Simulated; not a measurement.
The reference is FeS₂ (space group Pa-3, No. 205; a = 5.403 Å; non-magnetic).

The values are results of an electronic-structure code, r2SCAN, PAW, cutoff 500 eV, spin-orbit coupling left out, not measurements.

Base values:

- Lattice parameter a = 5.403 Å

The change: cell and atoms relaxed at a pressure of 5 GPa.

**Question.** Predict the new lattice parameter a.

**Answer.** The lattice parameter a drops by 0.054 Å (5.403 Å → 5.349 Å).

Load acts through the strain it causes; cell and atoms are relaxed under it. No phonon test of stability was made. Competing high-pressure phases were not computed. Starting moments died away, wholly or in part, for the base; another magnetic solution may exist. All final runs are without spin polarisation.
